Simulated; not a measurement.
Start from BN (space group P6_3/mmc, No. 194; a = 2.5064 Å, c = 6.6147 Å; layered, stacked along the Cartesian z axis). Axes: x lies along a and z along c of the hexagonal cell.

Level of theory: PBE-D3(BJ) (PAW, no SOC).

Base values:

The band gap is 4.24 eV. The gap character is indirect, k = (0.267, 1/3, 0) in the run's primitive reciprocal basis → M.

Modification: tensile biaxial strain of 1.80 % in the plane normal to [001], as in epitaxy on a mismatched substrate; the out-of-plane cell vector and the atoms relax.

### Question
What happens to the in-plane stress, ratio −ε⊥/ε∥, band gap and gap character?

### Answer
The mean in-plane stress (compression positive) is -17.8 GPa; the ratio −ε⊥/ε∥ comes out as -0.08; the band gap shrinks by 0.095 eV, from 4.24 eV to 4.15 eV; the gap character stays the same: indirect, from the same mesh point near K to M.

Stability against distortions was not tested.
